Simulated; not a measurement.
# Ba: response to strain

Base system: Ba in the bcc (W type) structure (space group Im-3m, No. 229; a = 4.882 Å; relaxed with 0.1 eV smearing). Axes: x, y, z lie along the cube axes.

Strains are applied to the cell and any free atomic positions relax; under biaxial strain the out-of-plane vector relaxes too.

The values are results of PBEsol, scalar-relativistic without spin-orbit coupling, not measurements.

Notes on the quantities. pressure: mean of the normal stresses, compression positive.

```csv
change,pressure,out-of-plane strain
base,0.0 GPa,–
"biaxial strain −3.00 %, plane normal [001], relaxed out of plane",0.2 GPa,+4.30 %
"biaxial strain −2.00 %, plane normal [001], relaxed out of plane",0.1 GPa,+2.71 %
"biaxial strain −1.00 %, plane normal [001], relaxed out of plane",0.1 GPa,+1.29 %
"biaxial strain −0.50 %, plane normal [001], relaxed out of plane",0.0 GPa,+0.66 %
"biaxial strain +0.50 %, plane normal [001], relaxed out of plane",0.0 GPa,-0.52 %
"biaxial strain +1.00 %, plane normal [001], relaxed out of plane",-0.1 GPa,-1.08 %
"biaxial strain +1.50 %, plane normal [001], relaxed out of plane",-0.1 GPa,-1.61 %
"biaxial strain +2.00 %, plane normal [001], relaxed out of plane",-0.1 GPa,…
"biaxial strain +2.50 %, plane normal [001], relaxed out of plane",-0.2 GPa,-2.62 %
```

Complete the table.


- biaxial strain +2.00 %, plane normal [001], relaxed out of plane, out-of-plane strain: -2.13 %

Whether these cells are dynamically stable was not tested.
